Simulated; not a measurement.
Start from MgSe in the wurtzite structure (space group P6_3mc, No. 186; a = 4.223 Å, c = 6.815 Å; a cell from a computed database, its experimental status unchecked). Axes: x lies along a and z along c of the hexagonal cell.

The values are results of an electronic-structure code, r2SCAN, PAW, cutoff 500 eV, spin-orbit coupling left out, earlier PAW set, not measurements.

Perturbation: the cell is compressed by 0.52 % along z with no lateral relaxation, atoms relaxed at fixed cell.

### Question
Predict the stress tensor and what it implies for the stiffness.

### Answer
Stress of the strained cell less that of the base (GPa, compression positive):
```
   0.19    0.00    0.00
   0.00    0.19    0.00
   0.00    0.00    0.39
```

Then −Δσ_ii/ε with ε = -0.0052 gives relaxed-ion elastic constants: C33 ≈ 75 GPa.

Whether these cells are dynamically stable was not tested. This is not the structure that MgSe has at room temperature and ambient pressure.
